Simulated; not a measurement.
# A computed series for MoSi2: response to strain

The parent structure is MoSi$_{2}$ (space group I4/mmm, No. 139; a = 3.217 Å, c = 7.875 Å; relaxed with 0.1 eV smearing). Axes: x, y, z lie along a, b, c of the conventional cell.

Strains are applied to the cell and any free atomic positions relax; under biaxial strain the out-of-plane vector relaxes too; under stress the whole cell relaxes.

Levels (PAW, earlier PAW set): PBE (420 eV, no spin-orbit coupling); PBEsol (420 eV, no SOC).

The base cell above is that of PBE; each level relaxes its own structures.

Notes on the quantities. energy relative to the base: free energy F.

| case | energy relative to the base, PBE | energy relative to the base, PBEsol |
|---|---|---|
| biaxial strain −2.32 %, plane normal [001], relaxed out of plane | +23 meV/atom | +23 meV/atom |
| biaxial strain +0.97 %, plane normal [001], relaxed out of plane | +3.7 meV/atom | +3.8 meV/atom |
| uniaxial strain ε_yy = +0.90 % | +1.3 meV/atom | … |
| uniaxial strain ε_zz = +2.72 % | +14 meV/atom | +15 meV/atom |
| uniaxial stress, 1 GPa tension along x | +0.1 meV/atom | … |

What belongs in the blanks?


- uniaxial strain ε_yy = +0.90 %, energy relative to the base, PBEsol: +1.4 meV/atom
- uniaxial stress, 1 GPa tension along x, energy relative to the base, PBEsol: +0.1 meV/atom

The two levels differ by at most about 0.9 meV/atom. They put the cases in the same order.

Beyond what the load breaks, stability against distortions was not tested. The final runs are not spin-polarised.
